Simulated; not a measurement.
SiC (zinc blende, 3C), cut as [110] wire, round, centred on channel, 0.59 nm across, its surface passivated with hydrogen; geometry relaxed with PBE. The relaxation kept the symmetry of its start, so a lower minimum of less symmetry isn't excluded. The period along the axis is held at the bulk value. With PBE the gap on the k-mesh of the run is 3.63 eV. k-points: Γ-centred 1×1×8 mesh; occupations: Fermi-Dirac, 0.020 eV; spin polarisation not allowed. Spin-orbit coupling is left out.

Question: What gap does the program with HSE06 give on the same geometry and mesh?

Answer: 4.68 eV, wider by 1.05 eV.
